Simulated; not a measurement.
WO₃ (P6/mmm, No. 191, 12 atoms in the cell; start COD 1004057; the formula has other measured phases)

All values below come from r²SCAN (plane waves, PAW).

Run with plane-wave cutoff 560 eV, 6×6×10 k mesh (along the axes of the cell as run), Fermi–Dirac smearing 0.01 eV, no spin polarisation, scalar-relativistic PAW data made under PBE.

Cell (measured lattice):

```
WO3
1.0
    7.29800     0.00000     0.00000
   -3.64900     6.32025     0.00000
    0.00000     0.00000     3.89900
W O
3 9
Direct
  0.50000   0.00000   0.00000
  0.50000   0.50000   0.00000
  0.00000   0.50000   0.00000
  0.50000   0.00000   0.50000
  0.50000   0.50000   0.50000
  0.00000   0.50000   0.50000
  0.21200   0.42400   0.00000
  0.78800   0.21200   0.00000
  0.57600   0.78800   0.00000
  0.78800   0.57600   0.00000
  0.21200   0.78800   0.00000
  0.42400   0.21200   0.00000
```

For WO₃ (P6/mmm, No. 191, 12 atoms in the cell; start COD 1004057; the formula has other measured phases), the band gap is 0.92 eV and the smallest direct gap on the k points sampled is 1.83 eV.

Note: cell and atoms aren't relaxed at this level (largest force component 0.13 eV/Å, pressure -1.9 GPa).

Spin–orbit coupling is not included.

Static lattice: no zero-point or thermal effects.

Cost on a shared machine: around 90 core-seconds (rough).
